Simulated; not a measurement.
Take NiO in the rock salt structure (space group Fm-3m, No. 225; a = 4.2132 Å; ferromagnetic; relaxed with 0.1 eV smearing) as the base. Axes: x, y, z lie along the cube axes.

Method: PBE, without spin-orbit coupling.

For the base:

```
Quantity               Value
-------------------  -------
Largest site moment  1.41 μB
```

Perturbation: compressive biaxial strain of 3.45 % in the plane normal to [110], as in epitaxy on a mismatched substrate; the out-of-plane cell vector and the atoms relax.

Question: What does the calculation give for the largest site moment, energy relative to the base and ratio −ε⊥/ε∥ after the change?

Answer: The largest site moment drops by 0.09 μB to 1.32 μB; the energy grows by 16 meV/atom; the ratio −ε⊥/ε∥ amounts to 1.19.

Whether these cells are dynamically stable was not tested. No Hubbard U is applied and the magnetic state is the run's own (NiO ferromagnetic); other magnetic orders, which need larger cells, were not tried and can change the gap. In its common phase, real NiO is an antiferromagnetic insulator at low temperature.
